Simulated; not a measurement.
# GaN: pressure series

Consider GaN in the zinc blende structure (space group F-43m, No. 216).

```
GaN
1.0
    0.00000     2.24905     2.24905
    2.24905     0.00000     2.24905
    2.24905     2.24905     0.00000
N Ga
1 1
Direct
  0.25000   0.25000   0.25000
  0.00000   0.00000   0.00000
```

Cell and atoms are relaxed at each pressure.

Calculations: PBEsol, no spin-orbit coupling.

| pressure (GPa) | volume per atom (Å³/atom) |
|---|---|
| -2 | 11.501 |
| -1 | ? |
| 0 | 11.376 |
| 1.8 | 11.270 |
| 4.2 | 11.137 |
| 9 | 10.892 |
| 18 | 10.499 |
| 30 | 10.068 |
| 60 | 9.270 |

Q: Fit the third-order Birch–Murnaghan form P(V) = (3B₀/2)[(V₀/V)^(7/3) − (V₀/V)^(5/3)]·[1 + (3/4)(B₀′ − 4)((V₀/V)^(2/3) − 1)] (squares taken in P) to the rows shown and predict the withheld row.

A: Least squares on the printed values gives V₀ = 11.376 Å³/atom, B₀ = 189 GPa, B₀′ = 4.3; this predicts 11.437 Å³/atom, and the run gives 11.437 Å³/atom, in agreement.

Load acts through the strain it causes; cell and atoms are relaxed under it. No phonon test of stability was made. Tetrahedral semiconductors of this kind turn to denser phases somewhere between about 1 and 50 GPa; those were not computed, so compressed cells here can lie past the real transition. This is not the structure that GaN has at room temperature and ambient pressure.
